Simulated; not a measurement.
A computed series for Mo: response to strain

The parent structure is Mo in the bcc (W type) structure (space group Im-3m, No. 229; a = 3.161 Å; relaxed with 0.1 eV smearing). Axes: x, y, z lie along the cube axes.

Strains are applied to the cell and any free atomic positions relax.

Computed with an electronic-structure code, PBE, PAW, cutoff 420 eV, scalar-relativistic without spin-orbit coupling.

Candidates:
(a) uniaxial strain ε_zz = +3.00 %
(b) uniaxial strain ε_zz = +2.00 %
(c) uniaxial strain ε_zz = −1.00 %

Notes on the quantities. energy relative to the base: free energy F.

Q: Order them by energy relative to the base, lowest first.

A: (c) uniaxial strain ε_zz = −1.00 % (+2.3 meV/atom), (b) uniaxial strain ε_zz = +2.00 % (+8.7 meV/atom), (a) uniaxial strain ε_zz = +3.00 % (+19 meV/atom)

No phonon test of stability was made. The final runs are not spin-polarised.
